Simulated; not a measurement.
**By hand: formation energy of NiSi2 (Fm-3m) from the elements**

This concerns the formation energy of NiSi2 (Fm-3m) from the elements. Reaction: 2 Si (diamond) + Ni (fcc) → NiSi2 (Fm-3m). The sign is products less reactants. The value is per atom of the solid.

NiSi2 (Fm-3m), 3 atoms in the cell; spin state with PBE: no moments. Conventional cell: a = 5.444 Å, b = 5.444 Å, c = 5.444 Å, α = 90.00°, β = 90.00°, γ = 90.00°.

Ni (fcc, Fm-3m), 1 atom in the cell; spin state with PBE: net moment 0.6 μB a cell.

Setting: static, neutral cells (PAW) whose structures rest at the PBE level. The program runs with its PAW set soft_1. Other levels take these structures, unless marked own geometry. The lattices are those relaxed with PBE, so at other levels the solids can be strained, which adds to the spread. A dispersion term (D3(BJ), or D4 for r2SCAN) was computed beside these levels and is taken off wherever the name lacks it. Spin states are those reached from the starting moments, not proven ground states.

Total energies of the cells in eV, at zero smearing width. They compare only within one column; the weights balance every element.

| cell | atoms | weight | r2SCAN | r2SCAN (own geometry) |
|---|---|---|---|---|
| NiSi2 (Fm-3m) | 3 | +1 | -7124.44281 | -7124.46265 |
| Si (diamond) | 2 | −1 | -1278.12992 | -1278.13233 |
| Ni (fcc) | 1 | −1 | -5845.28227 | -5845.29121 |

r2SCAN: (-7124.44281) − (-1278.12992) − (-5845.28227) = -1.031 eV; dividing by 3 atoms gives -0.34 eV/atom.

r2SCAN (own geometry): (-7124.46265) − (-1278.13233) − (-5845.29121) = -1.039 eV; dividing by 3 atoms gives -0.35 eV/atom.

What follows from the r2SCAN value: A formula unit of NiSi2 has 3 atoms, so it forms with -0.3435 × 3 = -1.030 eV, or -99.4 kJ/mol at 96.485 kJ/mol per eV.
